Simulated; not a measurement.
Input and output of a self-consistent single point for Sn (Immm, 1 atom in the cell) (unnamed code).

Computed with PBEsol, default PAW files made with PBE (plane waves; the unnamed code).

```
Sn
1.0
   -1.69629     1.96052     2.11419
    1.69629    -1.96052     2.11419
    1.69629     1.96052    -2.11419
Sn
1
Direct
  0.00000   0.00000   0.00000
```

Reference input (self-consistent single point, DFT, PBEsol, plane waves, default PAW files made with PBE): basis.ecutwfc = 420 eV; kpoints.mp_grid.grid = 13 13 13; hamiltonian.xc = pbesol; hamiltonian.pseudopotentials = {kind: paw} (the program's default PAW files); scf.occupations.method = fermi_dirac; scf.occupations.width = 0.1 eV. This run's input differs from it in these lines:

Unnamed-code input:
```diff
@@ -12,3 +12,4 @@
   mp_grid:
-    grid: [13, 13, 13]
+    grid: [8, 8, 8]
+    shift: [0.5, 0.5, 0.5]
 hamiltonian:
```

The program printed (abridged):

```
SCF iter   1: F=—  HF=-5949.742692 eV  |F-HF|=—  |Δ(HF+E_count)|=         —  Δρ=2.79e-3  dr2=1.13e-3  ethr=1.77e-3  ⟨swp⟩=5.0  Hψ=6037  notcnv=0
all-band conjugate gradients solve this SCF's bands
preconditioner: auto → none
SCF iter   2: F=—  HF=-5949.741765 eV  |F-HF|=—  |Δ(HF+E_count)|=   9.27e-4  Δρ=1.64e-3  dr2=4.19e-4  ethr=8.09e-6  ⟨swp⟩=1.8  Hψ=1861  notcnv=0
SCF iter   3: F=—  HF=-5949.741671 eV  |F-HF|=—  |Δ(HF+E_count)|=   9.41e-5  Δρ=5.98e-4  dr2=7.03e-5  ethr=2.99e-6  ⟨swp⟩=2.0  Hψ=1682  notcnv=0
SCF iter   4: F=—  HF=-5949.741614 eV  |F-HF|=—  |Δ(HF+E_count)|=   5.71e-5  Δρ=1.51e-4  dr2=4.56e-6  ethr=5.02e-7  ⟨swp⟩=2.0  Hψ=1613  notcnv=0
SCF iter   5: F=—  HF=-5949.741609 eV  |F-HF|=—  |Δ(HF+E_count)|=   4.27e-6  Δρ=2.56e-5  dr2=1.13e-7  ethr=3.26e-8  ⟨swp⟩=2.0  Hψ=1682  notcnv=0
SCF iter   6: F=-5949.741609 eV  HF=-5949.741609 eV  |F-HF|=8.91e-10  |Δ(HF+E_count)|=   1.07e-7  Δρ=1.68e-6  dr2=8.05e-10  ethr=7.14e-10  ⟨swp⟩=5.6  Hψ=4754  notcnv=0
SCF 1 converged in 6 iterations: F = -5949.741609 eV  dr2 = 8.05e-10
Free energy (F): -5949.741609 eV
Internal energy: -5949.721959 eV  (E = F + TS)
E sigma→0 (E₀):  -5949.731784 eV
Entropy (-TS):   -0.019650 eV (-19.650 meV/atom)
Fermi energy:    10.176062 eV
--- Forces (eV/Å), atoms counted from 1 ---
  atom   1  Sn     0.00000000    -0.00000000    -0.00000000
--- Stress (GPa, compression-positive) ---
       -2.095399      -0.000000       0.000000
       -0.000000      -2.742108       0.000000
        0.000000       0.000000      -3.348090
  P = ⅓ Tr σ = -2.7285 GPa (-27.285 kbar)
  The stress holds the Pulay correction. Without it, at fixed plane waves, as pw.x and ABINIT print it: P = -2.7610 GPa
```

The run converged in 6 iterations. Against the reference run the free energy goes up by 5.4 meV/atom and the pressure goes from -2.97 to -2.73 GPa.

The starting cell comes from a database of computed structures (which also holds hypothetical and non-ambient phases and stackings), without a prior relaxation at this level. Its lattice was rescaled by up to half a per cent. The unnamed code's pressure includes its estimate of the finite-basis (Pulay) stress.
